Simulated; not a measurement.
The starting structures come from a database of crystals and need not be the phases stable at ambient conditions.

# Evanescent states of ZnCu2GeS4 (I-42m, not sure to be the ambient phase, 8 atoms a cell, 18.4 Å³ an atom) along the normal of (001)

The numbers are results of PBEsol (plane waves, PAW), not measurements.

The gap is the functional's own, uncorrected, and κ follows it; spin-orbit coupling is left out. Mid-gap values are interpolated between the computed energies.

Energies count from the valence-band top; κ is the least over a 6×6 mesh across the current.

```tsv
E (eV)	κ (1/Å)	where
0.03	0.065	Γ
0.07	0.081	Γ
0.12	?	Γ
0.17	?	Γ
0.23	?	Γ
0.28	?	Γ
0.33	0.053	Γ
0.38	0.037	Γ
```

Question: What belongs in the gaps?

Answer: 
- 0.12, κ (1/Å): 0.079
- 0.17, κ (1/Å): 0.075
- 0.23, κ (1/Å): 0.070
- 0.28, κ (1/Å): 0.063
